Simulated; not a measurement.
Starting structure for N on the 1x1 (0001) surface of hcp Ru, one in a 1x1 cell, started at the site 'hollow Ru-Ru-Ru over Ru at depth 2.1 Å'.

```yaml
crystal:
  lattice:
    - [2.72140, 0.00000, 0.00000]
    - [-1.36070, 2.35680, 0.00000]
    - [0.00000, 0.00000, 25.50000]
  atoms:
    - { symbol: Ru, position: [0.66667, 0.33333, 0.37633] }
    - { symbol: Ru, position: [0.33333, 0.66667, 0.45766] }
    - { symbol: Ru, position: [0.66667, 0.33333, 0.54234] }
    - { symbol: Ru, position: [0.33333, 0.66667, 0.62367] }
    - { symbol: N, position: [0.66667, 0.33333, 0.68563] }
```

These are PBE (plane waves to 420 eV, PAW) values and carry that method's errors.

Slab: 5 atoms, 6.3 Å thick at the start under the adsorbate (thin: gaps and levels are the slab's own); k 12x12x1, smearing 0.1 eV, dipole-corrected; 2 atoms held, the rest relaxed; symmetry of the start imposed; no spin, no spin-orbit, no U, no dispersion correction. Held atoms (counted from 1): 1, 2.

Q: Which atoms move most when this structure relaxes, how far, and what energy is gained?

A: the energy falls by 1.10 eV. At the end it is bonded to 3 Ru. In PBE it is, or lies within 0.03 eV of, the lowest of the starts that converged. Moves over a fifth of the largest (Å, atoms counted from 1):

```tsv
atom	Δx	Δy	Δz
N5	0.00	0.00	-0.21
Ru4	0.00	0.00	0.18
```

Path of the relaxation:

```json
[
 {"step": "1", "E − E_final (eV)": "1.101", "largest force component (eV/Å)": "5.753"},
 {"step": "2", "E − E_final (eV)": "0.020", "largest force component (eV/Å)": "0.635"},
 {"step": "3", "E − E_final (eV)": "0.002", "largest force component (eV/Å)": "0.132"},
 {"step": "4", "E − E_final (eV)": "0.000", "largest force component (eV/Å)": "0.031"},
 {"step": "5", "E − E_final (eV)": "0.000", "largest force component (eV/Å)": "0.005"}
]
```
